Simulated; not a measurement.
(Zn,Hg)S alloys, zinc blende start, 16-atom cells

Cells and atoms relaxed. Order is of the mixed sites (0 random, negative unlike neighbours favoured); cells of high symmetry are ordered arrangements. Sheared cells and those that changed their type are left out. Enthalpies are against end members in the zinc blende type. The zinc blende type need not be the stable form of HgS, so that mixing against the stable forms can cost more.

These are PBE (plane waves to 420 eV, PAW) values and carry that method's errors. Spin–orbit coupling is left out; with elements this heavy it can move edges by tenths of an eV.

| site fractions | space group | order in the first shell | volume (Å³/atom) | mixing enthalpy (meV a site of the first mixed sublattice) | PBE gap (eV) |
|---|---|---|---|---|---|
| (1) Zn 0.625, Hg 0.375 | R3m | -0.07 | 22.52 | 67 | 0.70 |
| (2) Zn 0.625, Hg 0.375 | R3m | -0.07 | 22.52 | 67 | 0.70 |
| (3) Zn 0.750, Hg 0.250 | Amm2 | -0.11 | 21.71 | 52 | 0.99 |
| (4) Zn 0.875, Hg 0.125 | F-43m | -0.14 | 20.97 | 30 | 1.50 |
| (5) Zn 0.875, Hg 0.125 | F-43m | -0.14 | 20.97 | 30 | 1.50 |
